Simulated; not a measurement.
We consider AlB2-type MgB₂, described by LDA (PAW).

Run with plane-wave cutoff 520 eV, 24×24×18 k mesh (along the axes of the cell as run), Fermi–Dirac smearing of width 0.087 eV, scalar-relativistic PAW data made under PBE.

Computed at the level's own relaxed cell.

Hill averages of the elastic tensor: K = 159.8 GPa, G = 129.2 GPa. Volume 9.192 Å³/atom, mean atomic mass 15.309 u.

**Question.** Work out the density, the sound velocities of a polycrystal and the elastic Debye temperature, and Pugh's ratio at this level.

**Answer.** ρ = 1.66054 × 15.309/9.192 = 2.766 g/cm³. v_l = √[(K + 4G/3)/ρ] = 10.957 km/s and v_t = √(G/ρ) = 6.834 km/s. The mean follows from 3/v_m³ = 1/v_l³ + 2/v_t³: v_m = 7.530 km/s. Θ_D = (ħ/k_B) v_m (6π²/V)^(1/3) = 76.38 K Å s/km × 7.530 × 1.8607 Å⁻¹ = 1070 K, counting all atoms of the cell. K/G = 1.24, to be set beside Pugh's rough bound of 1.75 between brittle and ductile metals.

The program is a quantum-chemistry and plane-wave code.
